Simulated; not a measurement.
# ZnCu2SnS4: response to strain

The parent structure is ZnCu2SnS4 (space group I-4, No. 82).

```
ZnCu2SnS4
1.0
   -2.70703     2.70703     5.41081
    2.70703    -2.70703     5.41081
    2.70703     2.70703    -5.41081
Cu Zn Sn S
2 1 1 4
Direct
  0.00000   0.00000   0.00000
  0.75000   0.25000   0.50000
  0.25000   0.75000   0.50000
  0.50000   0.50000   0.00000
  0.63521   0.62870   0.52216
  0.10654   0.11306   0.47784
  0.37130   0.89346   0.00652
  0.88694   0.36479   0.99348
```

Cartesian axes are those of the cell as printed.

Strains are applied to the cell and any free atomic positions relax.

Method: r2SCAN (PAW; 500 eV plane waves; without spin-orbit coupling).

Notes on the quantities. pressure: mean of the normal stresses, compression positive; energy relative to the base: free energy F.

```
change                         pressure  band gap  energy relative to the base  volume per atom
---------------------------  ----------  --------  ---------------------------  ---------------
base                           0.0 kbar   0.47 eV                   0 meV/atom         19.83 Å³
isotropic strain −5.50 %     195.9 kbar   1.02 eV                +161 meV/atom         16.73 Å³
isotropic strain +0.71 %            [?]       [?]                          [?]         20.25 Å³
tensor shear ε_xz = +0.15 %    0.0 kbar   0.47 eV                 0.0 meV/atom         19.83 Å³
```

Task: Complete the table.

Result: 
- isotropic strain +0.71 %, pressure: -15.6 kbar
- isotropic strain +0.71 %, band gap: 0.41 eV
- isotropic strain +0.71 %, energy relative to the base: +2.1 meV/atom

Whether these cells are dynamically stable was not tested. The final runs are not spin-polarised.
